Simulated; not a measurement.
zinc blende ZnS, (110) cell, strained to Si -2.0% (held in plane at the lattice of Si strained by -2 %): strain -1.49 and -1.57 % in plane, +1.16 % along the normal after relaxing.

```yaml
crystal:
  lattice:
    - [3.79166, 0.00000, 0.00000]
    - [0.00000, 5.35800, 0.00000]
    - [0.00000, 0.00000, 3.89368]
  atoms:
    - { symbol: Zn, position: [0.00000, 0.99761, 0.00000] }
    - { symbol: S, position: [0.50000, 0.25239, 0.00000] }
    - { symbol: Zn, position: [0.50000, 0.49761, 0.50000] }
    - { symbol: S, position: [0.00000, 0.75239, 0.50000] }
```

Levels used, each named beside its values: PBE (plane waves to 420 eV, PAW); r2SCAN (plane waves to 500 eV, PAW); PBE with spin-orbit coupling (plane waves to 420 eV, PAW); HSE06 (plane waves to 420 eV, PAW); HSE06 with spin-orbit coupling (plane waves to 420 eV, PAW). Geometries and values that name no level are of the first. Values not marked SOC have no spin–orbit coupling; PBE gaps are too small against experiment. Its k-point mesh 8×6×8, Fermi–Dirac width 0.01 eV. HSE06 ran on meshes of its own (5×4×5, 5×3×4); its edges and gaps are taken over the mesh and over extra points off it, mostly where PBE has its edges.

All levels ran on one geometry.

```csv
level,mesh,gap (eV),valence edge over the mean potential (eV),conduction edge (eV)
PBE,8×6×8,2.04,2.43,4.46
r2SCAN,8×6×8,2.59,2.15,4.74
HSE06,5×4×5,___,___,___
PBE+SOC,8×6×8,2.02,2.44,4.46
HSE06+SOC,5×3×4,___,___,___
```

### Question
Fill in the missing entries.

### Answer

- HSE06, gap (eV): 3.25
- HSE06, valence edge over the mean potential (eV): 1.70
- HSE06, conduction edge (eV): 4.95
- HSE06+SOC, gap (eV): 3.23
- HSE06+SOC, valence edge over the mean potential (eV): 1.72
- HSE06+SOC, conduction edge (eV): 4.95
